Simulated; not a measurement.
## BP under load (space group Imm2): band-edge transport data

Input:

```
BP
1.0
   -0.00297     2.25722     2.26142
    2.25722    -0.00297     2.26142
    2.25425     2.25425     0.00000
B P
1 1
Direct
  0.99988   0.99988   0.00012
  0.25012   0.25012   0.24988
```

Method: PBEsol with spin-orbit coupling, rigid bands (plane waves, PAW). Condition of this run: uniaxial stress along [110] of 1 GPa (compression positive) (the target of the relaxation). How the cell was made: cell and atoms relaxed with PBEsol, then loaded as said.

```yaml
band_gap: 1.08 eV
electron conductivity mass (300 K, dilute): 0.36 (x), 0.36 (y), 0.28 (z) mₑ
hole conductivity mass (300 K, dilute; mean over the cubic axes x, y, z; under this load lighter along [110] and heavier along [1-10]): 0.42 mₑ
effective density of states N_c (300 K): 3.2e19 cm⁻³
effective density of states N_v (300 K): 1.7e19 cm⁻³
density_of_states_mass_electrons: 1.19 mₑ
density_of_states_mass_holes: 0.76 mₑ
Seebeck coefficient, n-type 1e19 cm⁻³, 300 K: -332 μV/K
best n-type power factor at 300 K for τ = 10 fs (best axis; densities from 1e16 to 1e21 cm⁻³ tried, whether or not they can be reached): 19.7 μW/(cm·K²) at 1e20 cm⁻³
Seebeck coefficient, p-type 1e19 cm⁻³, 300 K: 322 μV/K
best p-type power factor at 300 K for τ = 10 fs (best of x, y and z, [110] not tried; densities from 1e16 to 1e21 cm⁻³ tried, whether or not they can be reached): 14.9 μW/(cm·K²) at 1e20 cm⁻³
```

Rigid bands; masses and Seebeck coefficients take one relaxation time τ for all states and one kind of carrier; polarons and phonon drag are left out.
